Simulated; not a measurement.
Surface: alpha-Al2O3(0001), fully hydroxylated, (sqrt3 x sqrt3)R30 cell, 3 oxygen layers, lowest OH layer fixed; cell 8.3 x 8.3 Å at 120°; about 4 Å thick over the host's atoms, 18 atoms held. The numbers are results of PBE-D3(BJ) (plane waves to 420 eV, PAW), not measurements. Sampling: 1x1x1 k points. The slab states were run without spin polarisation. No Hubbard U. A thicker slab, a larger cell or a denser mesh can move such energies by a tenth of an eV or more. No zero-point or entropy terms are included. Each state was relaxed from one prepared geometry.

One SiH4 a cell is brought to the surface left by an earlier step (MoF6 exchanges a ligand with a surface O-H group and HF forms), after HF has left. Relaxed result near the molecule:

| atom | x (Å) | y (Å) | z (Å) |
|---|---|---|---|
| O(0) | -6.439 | 5.465 | 6.144 |
| O(1) | -1.802 | 2.885 | 6.139 |
| O(2) | -4.116 | 6.979 | 6.170 |
| O(3) | -4.111 | 4.329 | 6.784 |
| O(5) | -8.760 | 4.211 | 6.174 |
| O(6) | -1.683 | 5.419 | 6.077 |
| O(7) | -4.060 | 1.289 | 6.156 |
| O(8) | -6.480 | 2.815 | 6.163 |
| H(48) | -6.419 | 5.452 | 7.114 |
| H(50) | -3.144 | 7.005 | 6.254 |
| H(53) | -8.584 | 4.366 | 7.119 |
| H(54) | -1.735 | 5.162 | 7.012 |
| H(55) | -4.610 | 2.092 | 6.180 |
| H(56) | -6.535 | 2.915 | 7.127 |
| Mo(a0) | -4.081 | 4.186 | 8.560 |
| F(a1) | -3.054 | 2.652 | 8.701 |
| F(a2) | -5.312 | 5.622 | 8.663 |
| F(a3) | -2.518 | 5.245 | 8.651 |
| F(a4) | -5.587 | 3.036 | 8.677 |
| F(a5) | -4.088 | 4.350 | 10.437 |
| Si(b0) | -8.870 | 4.200 | 9.886 |
| H(b1) | -8.877 | 5.271 | 10.919 |
| H(b2) | -8.061 | 4.702 | 8.720 |
| H(b3) | -8.205 | 2.966 | 10.386 |
| H(b4) | -10.244 | 3.904 | 9.395 |

What is the adsorption energy against the free SiH4 and the slab before, and how much of it is dispersion?

-0.39 eV (negative: bound); the D3 term gives -0.30 eV of it. Its closest contacts to the rest of the cell: H(b2)...H(53) 1.72 Å, H(b2)...H(48) 2.42 Å, H(b2)...O(5) 2.69 Å.
